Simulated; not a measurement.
# Li2S: response to strain

Take Li2S in the anti-fluorite structure (space group Fm-3m, No. 225; a = 5.706 Å) as the base. Axes: x, y, z lie along the cube axes.

Strains are applied to the cell and any free atomic positions relax; under biaxial strain the out-of-plane vector relaxes too.

The values are results of PBE (PAW; 420 eV plane waves; no spin-orbit coupling), not measurements.

Notes on the quantities. energy relative to the base: free energy F; pressure: mean of the normal stresses, compression positive.

```csv
variant,energy relative to the base,smallest direct gap,pressure,out-of-plane strain
base,0 meV/atom,4.25 eV,0.00 GPa,–
"biaxial strain −2.50 %, plane normal [111], relaxed out of plane",+6.2 meV/atom,4.35 eV,1.78 GPa,+1.12 %
"biaxial strain −2.08 %, plane normal [111], relaxed out of plane",+4.2 meV/atom,4.34 eV,1.45 GPa,+0.93 %
"biaxial strain −1.67 %, plane normal [111], relaxed out of plane",+2.7 meV/atom,4.33 eV,1.15 GPa,+0.74 %
"biaxial strain −1.25 %, plane normal [111], relaxed out of plane",+1.5 meV/atom,4.31 eV,0.84 GPa,+0.55 %
"biaxial strain −0.83 %, plane normal [111], relaxed out of plane",+0.7 meV/atom,4.29 eV,0.55 GPa,+0.36 %
"biaxial strain −0.42 %, plane normal [111], relaxed out of plane",+0.2 meV/atom,4.27 eV,0.27 GPa,+0.19 %
"biaxial strain +0.83 %, plane normal [111], relaxed out of plane",+0.6 meV/atom,4.15 eV,-0.51 GPa,-0.35 %
"biaxial strain +1.67 %, plane normal [111], relaxed out of plane",+2.5 meV/atom,4.05 eV,-0.99 GPa,-0.71 %
"biaxial strain +2.08 %, plane normal [111], relaxed out of plane",+3.8 meV/atom,4.00 eV,-1.21 GPa,-0.88 %
```

Stability against distortions was not tested.
